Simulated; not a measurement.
Defect migration in monoclinic ZrO2 with all lengths changed by -1 %: interstitial H, charge state +1. Method: PBE, PAW (plane waves to 420 eV).

Cell of 96 host sites held at the strained lattice (strain from the relaxed PBE one, atoms relaxed); the Γ point alone; Fermi-Dirac width 0.01 eV, spin-restricted; finite-size errors left in. Energies are static. The charge state is imposed; whether it is stable for some Fermi level was not computed. Sites that were not tried may lie lower.

Barriers: single points on a 2×2×2 k-point mesh shifted by half a step at the bands' geometries.

Relaxed starting cell (atoms counted from 1):

```
CELL_PARAMETERS angstrom
     10.27489     0.00000     0.00000
      0.00000    10.37871     0.00000
     -1.78901     0.00000    10.49876
ATOMIC_POSITIONS crystal
  Zr 0.14342 0.23743 0.35091
  Zr 0.13862 0.23025 0.85371
  Zr 0.13794 0.72751 0.35468
  Zr 0.13791 0.72875 0.85539
  Zr 0.63709 0.23033 0.35445
  Zr 0.63789 0.23000 0.85523
  Zr 0.63562 0.72571 0.35417
  Zr 0.63846 0.72923 0.85541
  Zr 0.36227 0.27182 0.14405
  Zr 0.36012 0.27225 0.64532
  Zr 0.36016 0.77208 0.14584
  Zr 0.36182 0.77097 0.64587
  Zr 0.86156 0.27041 0.14589
  Zr 0.86113 0.27179 0.64538
  Zr 0.86143 0.77256 0.14542
  Zr 0.86119 0.77152 0.64656
  Zr 0.36207 0.48038 0.39637
  Zr 0.36157 0.47960 0.89565
  Zr 0.36195 0.97959 0.39553
  Zr 0.36202 0.97888 0.89613
  Zr 0.86078 0.47867 0.39634
  Zr 0.86075 0.47864 0.89604
  Zr 0.84487 0.97472 0.39575
  Zr 0.86099 0.97959 0.89536
  Zr 0.13887 0.02277 0.10199
  Zr 0.13996 0.01838 0.60968
  Zr 0.13734 0.52253 0.10375
  Zr 0.13755 0.52246 0.60527
  Zr 0.63752 0.02181 0.10392
  Zr 0.63626 0.02252 0.60714
  Zr 0.63897 0.52175 0.10479
  Zr 0.63883 0.52131 0.60628
  O  0.03882 0.06695 0.40553
  O  0.03529 0.08233 0.91778
  O  0.03418 0.58162 0.41981
  O  0.03413 0.58241 0.92124
  O  0.53549 0.08196 0.42107
  O  0.53526 0.08212 0.92092
  O  0.53495 0.58079 0.42179
  O  0.53527 0.58234 0.92101
  O  0.46491 0.41880 0.07945
  O  0.46428 0.41869 0.58028
  O  0.46420 0.91868 0.08024
  O  0.46196 0.92060 0.58056
  O  0.96423 0.41852 0.08124
  O  0.96358 0.42019 0.58054
  O  0.96487 0.91947 0.07894
  O  0.96168 0.91996 0.57726
  O  0.46349 0.33212 0.32957
  O  0.46353 0.33195 0.82966
  O  0.46258 0.83131 0.33029
  O  0.46435 0.83195 0.82974
  O  0.96420 0.32526 0.33495
  O  0.96465 0.33187 0.82867
  O  0.96510 0.83753 0.32904
  O  0.96458 0.83279 0.82912
  O  0.03685 0.17045 0.16927
  O  0.03548 0.16929 0.66385
  O  0.03421 0.66905 0.17117
  O  0.03498 0.66965 0.67069
  O  0.53540 0.16957 0.17013
  O  0.53347 0.16896 0.67099
  O  0.53316 0.66728 0.17120
  O  0.53515 0.66904 0.67059
  O  0.22352 0.37413 0.48941
  O  0.22291 0.37188 0.98961
  O  0.22091 0.87266 0.48948
  O  0.22330 0.87180 0.98996
  O  0.72284 0.37063 0.49072
  O  0.72326 0.37164 0.99050
  O  0.71798 0.86914 0.49105
  O  0.72338 0.87185 0.99094
  O  0.27669 0.12996 0.00927
  O  0.26973 0.13060 0.50922
  O  0.27562 0.62952 0.01055
  O  0.27573 0.63010 0.51021
  O  0.77650 0.12952 0.01075
  O  0.77655 0.12752 0.50982
  O  0.77660 0.62958 0.01085
  O  0.77615 0.62837 0.51051
  O  0.27742 0.12222 0.25993
  O  0.27589 0.12080 0.76044
  O  0.27522 0.62165 0.26039
  O  0.27582 0.62195 0.76059
  O  0.77504 0.11936 0.26071
  O  0.77549 0.12243 0.76022
  O  0.77600 0.62160 0.26071
  O  0.77630 0.62162 0.76107
  O  0.22305 0.37941 0.23997
  O  0.22277 0.37940 0.73924
  O  0.22098 0.88107 0.24049
  O  0.22299 0.87894 0.74059
  O  0.72471 0.37878 0.24072
  O  0.72311 0.37921 0.74069
  O  0.72017 0.87728 0.24107
  O  0.72296 0.87978 0.74066
  H  0.06596 0.99001 0.36203
```
Cell charge +1.

End state 1 differs by these moves (Å; atoms that move under 0.08 Å are left out):

```json
[
 {"atom": "1", "element": "Zr", "Δx": "-0.07", "Δy": "-0.09", "Δz": "0.05"},
 {"atom": "15", "element": "Zr", "Δx": "-0.07", "Δy": "-0.09", "Δz": "0.05"},
 {"atom": "23", "element": "Zr", "Δx": "0.15", "Δy": "0.04", "Δz": "0.03"},
 {"atom": "25", "element": "Zr", "Δx": "0.15", "Δy": "0.04", "Δz": "0.03"},
 {"atom": "33", "element": "O", "Δx": "-0.08", "Δy": "0.15", "Δz": "0.17"},
 {"atom": "47", "element": "O", "Δx": "-0.08", "Δy": "0.15", "Δz": "0.17"},
 {"atom": "53", "element": "O", "Δx": "0.02", "Δy": "0.07", "Δz": "-0.06"},
 {"atom": "55", "element": "O", "Δx": "-0.04", "Δy": "-0.07", "Δz": "0.02"},
 {"atom": "56", "element": "O", "Δx": "-0.03", "Δy": "-0.01", "Δz": "0.08"},
 {"atom": "57", "element": "O", "Δx": "-0.04", "Δy": "-0.08", "Δz": "0.03"},
 {"atom": "58", "element": "O", "Δx": "-0.03", "Δy": "-0.01", "Δz": "0.08"},
 {"atom": "59", "element": "O", "Δx": "0.01", "Δy": "0.07", "Δz": "-0.06"},
 {"atom": "97", "element": "H", "Δx": "-0.96", "Δy": "0.22", "Δz": "-2.35"}
]
```

Question: What is the computed forward and backward barriers to end state 1 (PBE, PAW)?

Answer: forward 1.32 eV, backward 1.32 eV; at the saddle point atom 97 has neighbours 2 O at 1.28 Å. The saddle point's order was not checked, and it lies on a symmetry element of the cell, where a band can be held.
